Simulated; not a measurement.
Results of PBE0 (plane waves, PAW) for ZnTe (within 0.1 Å of F-43m, No. 216, 6 atoms in the cell; start mp-571195).

Input:

Input:
```yaml
crystal:
  lattice:
    - [4.2894509857, 0.0, 0.0]
    - [-2.1447254929, 3.7147735219, 0.0]
    - [0.0, 0.0, 10.5066099859]
  atoms:
    - { symbol: Zn, position: [0.666665947, 0.6665418761, 0.6933322337] }
    - { symbol: Zn, position: [0.3334581239, 0.000124071, 0.026665567] }
    - { symbol: Zn, position: [0.999875929, 0.333334053, 0.3599989004] }
    - { symbol: Te, position: [0.6665600111, 0.6666608284, 0.4433277663] }
    - { symbol: Te, position: [0.3333391716, 0.9998991826, 0.7766610996] }
    - { symbol: Te, position: [0.0001008174, 0.3334399889, 0.109994433] }
basis:
  ecutwfc: 460
  ecutrho_ratio: 4
  xc_grid: 2
kpoints:
  mp_grid: { grid: [6, 6, 2] }
hamiltonian:
  xc: pbe0
  dispersion: none
  pseudopotentials: { paw: { folder: ./paw }, kind: paw }
scf:
  occupations: { method: fermi_dirac, width: 0.01 }
  convergence: { dr2_threshold: 0.0000000006 }
output:
  forces: true
  stress: true
  eigenvalues: true
```

Excerpt of the program's output:

```
WARN output.stress: scf.exx.energy_threshold = 1e-6 eV is looser than the 6e-8 eV advised for a stress under a hybrid functional (1e-8 eV for each atom of the …
Crystal: 6 atoms, lattice volume = 167.416 Å³
Basis set: ecut = 460 eV, 3787 PW (Γ), exchange–correlation on 64×64×150 points (8 copies of the dense FFT grid, shifted against one another)
Bands: 51, of which v1, the nominal top of the filled ones, is band 42 counted from 1 (41 counted from 0)
Symmetry: 3 space group operations
Space group: P31 (ITA 144), of the structure as read, at distance tolerance 5.5e-5 Å
k-points: 16 of 72 (time reversal used)
Initial density: superposition of atomic densities (chi_scale 0.1, normalization cell, long waves kept (reshape's long-wave potential 0.00 eV rms))
Functional: x = pbe(κ = 0.804, μ = 0.2195149727645171), c = pbe(β = 0.06672455060314922), warm-up for x = 0.75 pbe(κ = 0.804, μ = 0.2195149727645171) + 0.25 exact, c = pbe(β = 0.06672455060314922)
SCF iter   1: F=—  HF=-30900.047243 eV  |F-HF|=—  |Δ(HF+E_count)|=         —  Δρ=2.86e-2  dr2=7.43e-1
SCF iter   2: F=—  HF=-30899.996345 eV  |F-HF|=—  |Δ(HF+E_count)|=   5.09e-2  Δρ=1.11e-2  dr2=1.53e-1
  ...
Crystal: 6 atoms, lattice volume = 167.416 Å³
Initial density: handed on by an earlier stage of this run
Functional: x = 0.75 pbe(κ = 0.804, μ = 0.2195149727645171) + 0.25 exact, c = pbe(β = 0.06672455060314922)
Crystal: 6 atoms, lattice volume = 167.416 Å³
Crystal: 6 atoms, lattice volume = 167.416 Å³
SCF iter   2: F=—  HF=-30911.453591 eV  |F-HF|=—  |Δ(HF+E_count)|=  3.64e-10  Δρ=6.94e-7  dr2=9.63e-10
SCF iter   3: F=-30911.453591 eV  HF=-30911.453591 eV  |F-HF|=1.24e-10  |Δ(HF+E_count)|=   3.53e-9  Δρ=2.58e-7  dr2=8.57e-11
SCF 4 converged in 3 iterations: F = -30911.453591 eV  dr2 = 8.57e-11
Free energy (F): -30911.453591 eV
Internal energy: -30911.453591 eV  (E = F + TS)
E sigma→0 (E₀):  -30911.453591 eV
Fermi energy:    7.863290 eV
--- Forces (eV/Å), atoms counted from 1 ---
  atom   1  Zn    -0.00017491     0.00042802    -0.00177367
  atom   2  Zn    -0.00028322    -0.00036548    -0.00177367
  atom   3  Zn     0.00045813    -0.00006253    -0.00177367
  atom   4  Te     0.00004350     0.00007392     0.00177202
  atom   5  Te    -0.00008577     0.00000071     0.00177202
  atom   6  Te     0.00004227    -0.00007464     0.00177202
--- Stress (GPa, compression-positive) ---
        1.910805       0.000000      -0.000000
       -0.000000       1.910805      -0.000000
       -0.000000      -0.000000       1.839782
  P = ⅓ Tr σ = 1.8871 GPa (18.871 kbar)
```

The PAW data were made under PBE.

Note: cell and atoms aren't relaxed at this level (pressure 1.9 GPa).

A start named mp-… is a Materials Project structure, which need not be a measured phase.
